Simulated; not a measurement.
The reference is Al2Cu (space group I4/mcm, No. 140; a = 6.059 Å, c = 4.874 Å).

The values are results of PBE, PAW, 420 eV (no spin-orbit coupling), earlier PAW set, not measurements.

One change was made to it. Results:

The c/a ratio falls by 0.0235 (0.804 → 0.781); the lattice parameter a drops by 0.0806 Å to 5.979 Å.

### Question
Which of these changes matches the shifts?
A. Cu → Cd
B. Al → Re
C. Cu → As

### Answer
B, Al → Re. For comparison, the lattice parameter a in the other runs: Cu → As gives 5.489 Å; Cu → Cd gives 6.538 Å.

No phonon test of stability was made. As relaxed here, Re2Cu, Al2As and Al2Cd are hypothetical phases, not in the database extracts checked. The final runs are not spin-polarised. Al2As changed shape or symmetry markedly on relaxing and may have left the parent's structure type.
